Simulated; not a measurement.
Start of a relaxation of KNbO3/NaNbO3 cubic perovskite (001) superlattice K5Na3Nb8O24 on SrTiO3, with like interfaces (KNbO3 and NaNbO3 held in this type, which need not be the stable form; untilted and non-polar, as the cell's symmetry holds it, where a distortion can lie lower):

```xyz
40
Lattice="3.9365 0.0000 0.0000 0.0000 3.9365 0.0000 0.0000 0.0000 32.8676" Properties=species:S:1:pos:R:3 pbc="T T T"
K      0.0000     0.0000     0.0000
O      1.9682     1.9682     0.0000
Nb     1.9682     1.9682     2.0701
O      1.9682     0.0000     2.0701
O      0.0000     1.9682     2.0701
K      0.0000     0.0000     4.1403
O      1.9682     1.9682     4.1403
Nb     1.9682     1.9682     6.2104
O      1.9682     0.0000     6.2104
O      0.0000     1.9682     6.2104
K      0.0000     0.0000     8.2806
O      1.9682     1.9682     8.2806
Nb     1.9682     1.9682    10.3507
O      1.9682     0.0000    10.3507
O      0.0000     1.9682    10.3507
K      0.0000     0.0000    12.4209
O      1.9682     1.9682    12.4209
Nb     1.9682     1.9682    14.4910
O      1.9682     0.0000    14.4910
O      0.0000     1.9682    14.4910
K      0.0000     0.0000    16.5612
O      1.9682     1.9682    16.5612
Nb     1.9682     1.9682    18.6313
O      1.9682     0.0000    18.6313
O      0.0000     1.9682    18.6313
Na     0.0000     0.0000    20.6590
O      1.9682     1.9682    20.6590
Nb     1.9682     1.9682    22.6867
O      1.9682     0.0000    22.6867
O      0.0000     1.9682    22.6867
Na     0.0000     0.0000    24.7144
O      1.9682     1.9682    24.7144
Nb     1.9682     1.9682    26.7420
O      1.9682     0.0000    26.7420
O      0.0000     1.9682    26.7420
Na     0.0000     0.0000    28.7697
O      1.9682     1.9682    28.7697
Nb     1.9682     1.9682    30.7974
O      1.9682     0.0000    30.7974
O      0.0000     1.9682    30.7974
```

Level of theory: PBE (plane waves to 420 eV, PAW). No spin–orbit coupling; the runs are not spin-polarised. Its k-point mesh 6×6×1, Fermi–Dirac width 0.01 eV.

Held fixed: cell quantities a, b, angles; free forces relaxed under 0.02 eV/Å.

Question: What does it relax into, and how much energy is released?

Answer: The energy falls by 0.191 eV, and the end has space group P4/mmm, which the start had and the run cannot lower.

```xyz
40
Lattice="3.9365 0.0000 0.0000 0.0000 3.9365 0.0000 0.0000 0.0000 32.2841" Properties=species:S:1:pos:R:3 pbc="T T T"
K      0.0000     0.0000    -0.0014
O      1.9682     1.9682     0.0066
Nb     1.9682     1.9682     2.0382
O      1.9682     0.0000     2.0371
O      0.0000     1.9682     2.0371
K      0.0000     0.0000     4.0697
O      1.9682     1.9682     4.0701
Nb     1.9682     1.9682     6.1019
O      1.9682     0.0000     6.1018
O      0.0000     1.9682     6.1018
K      0.0000     0.0000     8.1336
O      1.9682     1.9682     8.1336
Nb     1.9682     1.9682    10.1653
O      1.9682     0.0000    10.1654
O      0.0000     1.9682    10.1654
K      0.0000     0.0000    12.1975
O      1.9682     1.9682    12.1971
Nb     1.9682     1.9682    14.2290
O      1.9682     0.0000    14.2301
O      0.0000     1.9682    14.2301
K      0.0000     0.0000    16.2686
O      1.9682     1.9682    16.2606
Nb     1.9682     1.9682    18.2944
O      1.9682     0.0000    18.3211
O      0.0000     1.9682    18.3211
Na     0.0000     0.0000    20.2881
O      1.9682     1.9682    20.2860
Nb     1.9682     1.9682    22.2806
O      1.9682     0.0000    22.2809
O      0.0000     1.9682    22.2809
Na     0.0000     0.0000    24.2757
O      1.9682     1.9682    24.2757
Nb     1.9682     1.9682    26.2707
O      1.9682     0.0000    26.2705
O      0.0000     1.9682    26.2705
Na     0.0000     0.0000    28.2632
O      1.9682     1.9682    28.2653
Nb     1.9682     1.9682    30.2569
O      1.9682     0.0000    30.2303
O      0.0000     1.9682    30.2303
```
